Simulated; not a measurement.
Take Al₂Pt (space group Fm-3m, No. 225; a = 5.8961 Å) as the base.

The values are results of PBEsol, PAW, 420 eV (no spin-orbit coupling), not measurements.

Before the change:

```
Item                      Result
-------------------  -----------
Lattice parameter a  11.142 bohr
Band gap                    zero
```

The change: every Al is replaced by P; the structure is relaxed again.

Tabulated Pauling electronegativity and covalent radius: Al 1.61, 1.21 Å; P 2.19, 1.07 Å.

Task: Estimate the effect on the lattice parameter a.

Result: The lattice parameter a drops by 0.162 bohr (11.142 bohr → 10.980 bohr).

Task: How does this affect the band gap?

Result: The band gap is still zero.

No phonon test of stability was made. As relaxed here, PtP2 is a hypothetical phase, not in the database extracts checked. The final runs are not spin-polarised.
